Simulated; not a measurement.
A geometry from early in the relaxation of a constructed model of the (0001) surface of hcp Ru, a pseudomorphic layer of Cr in the other hollow (bottom of the slab: a bare face, its two planes held).

```yaml
crystal:
  lattice:
    - [2.72140, 0.00000, 0.00000]
    - [-1.36070, 2.35680, 0.00000]
    - [0.00000, 0.00000, 29.50000]
  atoms:
    - { symbol: Ru, position: [0.66667, 0.33333, 0.27537] }
    - { symbol: Ru, position: [0.33333, 0.66667, 0.34814] }
    - { symbol: Ru, position: [0.66667, 0.33333, 0.42085] }
    - { symbol: Ru, position: [0.33333, 0.66667, 0.49503] }
    - { symbol: Ru, position: [0.66667, 0.33333, 0.56858] }
    - { symbol: Ru, position: [0.33333, 0.66667, 0.64176] }
    - { symbol: Cr, position: [0.00000, 0.00000, 0.71802] }
```

Model: 7-atom slab, 13.3 Å thick at the start with caps and adatoms (thin: gaps and levels are the slab's own), 16x16x1 mesh, Fermi-Dirac 0.1 eV, dipole correction, one frame; symmetry of the start imposed; spin-polarised, no spin-orbit, no U. Cr was started at 3 μB, but the relaxation ended without a moment; with one Cr a cell, antiferromagnetic order within the layer was not tried.

Which of the free atoms feel forces over three tenths of the largest in PBE, and what are they? Held atoms (counted from 1): 1, 2.



```json
[
 {"atom": "Cr7", "Fx (eV/Å)": "0.00", "Fy": "0.00", "Fz": "-0.68"},
 {"atom": "Ru6", "Fx (eV/Å)": "0.00", "Fy": "0.00", "Fz": "0.47"}
]
```
